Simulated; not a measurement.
System: LiAlO2 (R-3m, No. 166; cell taken from a computed entry). Method: r²SCAN-D4 (PAW).

Run with plane-wave cutoff 500 eV, 16×16×16 k mesh, gaussian smearing 0.02 eV, scalar-relativistic PAW data made under PBE.

Cell (relaxed at this level):

```xyz
4
Lattice="1.3950 0.8054 4.6970 -1.3950 0.8054 4.6970 0.0000 -1.6109 4.6970" Properties=species:S:1:pos:R:3 pbc="T T T"
Li     0.0000     0.0000     0.0000
Al     0.0000     0.0000     7.0455
O      0.0000     0.0000     3.3646
O      0.0000     0.0000    10.7264
```

What does this level give for the band gap?


band gap: 7.58 eV (on the SCF k mesh)

Note: the relaxation could not lower the start's symmetry, so the cell can be a saddle point above a distorted one.

The computed numbers hold no vibrational or temperature effects.
